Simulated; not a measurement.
**Rock-salt AlN (model structure)**

All values below come from PBE (plane waves, PAW).

Numerical settings: plane-wave cutoff 500 eV, 16×16×16 k mesh, Fermi–Dirac smearing 0.05 eV, scalar-relativistic PAW data made under PBE.

Cell (relaxed at this level):

Space group Fm-3m (No. 225); a = 4.071 Å, b = 4.071 Å, c = 4.071 Å, α = 90.00°, β = 90.00°, γ = 90.00°

```json
[
 {"atom": "Al", "site": "4a", "symmetry": "m-3m", "x": "0.0000", "y": "0.0000", "z": "0.0000"},
 {"atom": "N", "site": "4b", "symmetry": "m-3m", "x": "0.5000", "y": "0.5000", "z": "0.5000"}
]
```
(The calculation used a cell of 2 atoms; values per cell refer to that cell.)

- band gap: 4.43 eV (on the SCF k mesh)

Note: the cell keeps the symmetry of its start, so it can be a saddle point.

Computed values are for the static lattice.

A model structure was made by putting elements into a prototype or built by hand; it is no filed structure, need not be a known phase, and can be a saddle point held by its symmetry.
